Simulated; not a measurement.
# BGeCN (model structure, started from the AlSiCN type, P3m1, No. 156, 4 atoms in the cell): band gap by level of theory

No measured value is used here.

| level (code) | value (eV) | cell (Å³/atom) |
|---|---|---|
| LDA | 2.09 (indirect) | 8.82 |
| PBE | 2.09 (indirect) | 9.24 |
| PBE-D3(BJ) | 2.09 (indirect) | 9.07 |
| r²SCAN | 2.51 (indirect) | 9.07 |
| dielectric-dependent PBEsol hybrid | [?] | 9.07 |

Task: Some entries are withheld; supply them.

Result: 
- dielectric-dependent PBEsol hybrid, value (eV): 3.06 (indirect)

Computed values are for a static lattice. Levels without +SOC have no spin–orbit coupling; where heavier elements are present it shifts gaps, mostly down, and can invert bands.  The dielectric-dependent PBEsol hybrid took an exact-exchange fraction of 0.153 (1/ε∞ as computed). Values are at the level's own relaxed cell; dielectric-dependent PBEsol hybrid at the PBE-D3(BJ) cell. Cutoffs and k meshes differ between the levels. The program's density-functional and Hartree–Fock values are scalar-relativistic unless marked +SOC, with PAW data made under PBE.

A model structure was made by putting elements into a prototype or built by hand; it is no filed structure, need not be a known phase, and can be a saddle point held by its symmetry.
